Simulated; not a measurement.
# TlBr: response to strain

The parent structure is TlBr in the CsCl type structure (space group Pm-3m, No. 221; a = 4.0532 Å). Axes: x, y, z lie along the cube axes.

Strains are applied to the cell and any free atomic positions relax; under biaxial strain the out-of-plane vector relaxes too.

All numbers come from PBE, scalar-relativistic without spin-orbit coupling.

| change | band gap | ratio −ε⊥/ε∥ | gap character |
|---|---|---|---|
| base | 1.99 eV | – | – |
| biaxial strain −3.00 %, plane normal [001], relaxed out of plane | 1.69 eV | 0.72 | indirect, Z → X |
| biaxial strain −2.50 %, plane normal [001], relaxed out of plane | 1.74 eV | 0.71 | indirect, Z → X |
| biaxial strain −1.50 %, plane normal [001], relaxed out of plane | 1.85 eV | 0.68 | indirect, Z → X |
| biaxial strain −0.50 %, plane normal [001], relaxed out of plane | 1.95 eV | – | indirect, Z → X |
| biaxial strain +0.50 %, plane normal [001], relaxed out of plane | 1.97 eV | – | indirect, X → Z |
| biaxial strain +1.00 %, plane normal [001], relaxed out of plane | 1.95 eV | 0.64 | indirect, X → Z |
| biaxial strain +1.50 %, plane normal [001], relaxed out of plane | [?] | [?] | indirect, X → Z |
| biaxial strain +2.00 %, plane normal [001], relaxed out of plane | 1.92 eV | 0.61 | indirect, X → Z |
| biaxial strain +2.50 %, plane normal [001], relaxed out of plane | 1.90 eV | 0.59 | indirect, X → Z |

Question: Fill in the withheld entries from the trend.

Answer: 
- biaxial strain +1.50 %, plane normal [001], relaxed out of plane, band gap: 1.93 eV
- biaxial strain +1.50 %, plane normal [001], relaxed out of plane, ratio −ε⊥/ε∥: 0.62

With Tl present, leaving out spin-orbit coupling can change the band edges. No phonon test of stability was made. k-point labels follow each cell's own Brillouin zone.
